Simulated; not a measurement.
CuCl with two functionals, 3 layers

The parent structure is CuCl in the zinc blende structure (space group F-43m, No. 216; a = 5.4240 Å). Axes: x, y, z lie along the cube axes.

(Cell as relaxed with PBE.)

Levels (PAW): PBE (420 eV, no spin-orbit coupling); r2SCAN (500 eV, spin-orbit coupling left out).

Each level relaxes its own structure.

```csv
base,PBE,r2SCAN
volume per atom,19.95 Å³,19.22 Å³
lattice parameter a,5.424 Å,5.357 Å
band gap,0.53 eV,0.97 eV
```

The change: a free-standing slab of 3 layers (6 atoms, 2 a layer) is cut normal to [110], with 15 Å of vacuum and the in-plane cell held at bulk.

| quantity | PBE | r2SCAN |
|---|---|---|
| shift of the gap caused by the change | +1.00 eV | [?] |
| band gap | 1.53 eV | [?] |
| gap character | indirect, Γ → X | [?] |

### Question
What does r2SCAN give?

### Answer

- shift of the gap caused by the change, r2SCAN: +0.81 eV
- band gap, r2SCAN: 1.78 eV
- gap character, r2SCAN: indirect, Z → X

PBE's shift of the gap caused by the change lies 0.19 eV above r2SCAN's; PBE's band gap lies 0.25 eV below r2SCAN's; they disagree on the gap character. Neither level is exact; r2SCAN is the comparison here, not a measurement.

Whether these cells are dynamically stable was not tested. No Hubbard U is applied. All final runs are without spin polarisation. Labels are those of the standard path for the cell's own space group.
